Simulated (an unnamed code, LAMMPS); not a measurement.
Amorphous carbon, 1000 atoms, cooled at 50 K/ps under 3 GPa

Cell 21.08 × 21.08 × 21.08 Å, C1000, 1000 atoms. Prepared with LCBOP (C.lcbop) run with LAMMPS: heated to 4700 K at 1.8 g/cm3, cooled to 500 K at 50 K/ps under 3 GPa, released and minimised. 

That structure was relaxed on with PBE, support functions at accuracy medium on the grid of 420 eV (unnamed code). Basis: localised support functions (accuracy medium) on a full density matrix. k-points: zone centre alone; occupations: Fermi-Dirac, 0.050 eV; spin polarisation not allowed. No spin-orbit coupling.

The cell was held fixed. The relaxation was stopped after a set number of steps, with force components up to 2.431 eV/Å left, so the structure is not yet a DFT minimum and the changes are partial.

**Question.** What do these first DFT relaxation steps change in the classical structure?

**Answer.** The energy falls by 106.0 meV an atom over 16 steps; atoms move by 0.264 Å root mean square, 0.86 Å at most.
| quantity | classical minimum | after DFT steps |
|---|---|---|
| 2-fold atoms (%) | 5.9 | 5.5 |
| 3-fold atoms (%) | 94.0 | 91.6 |
| 4-fold atoms (%) | 0.1 | 2.9 |
| spread of bond angles (°) | 8.3 | 11.5 |
| energy over diamond, each by its own level (eV/atom) | 0.312 | 0.695 |
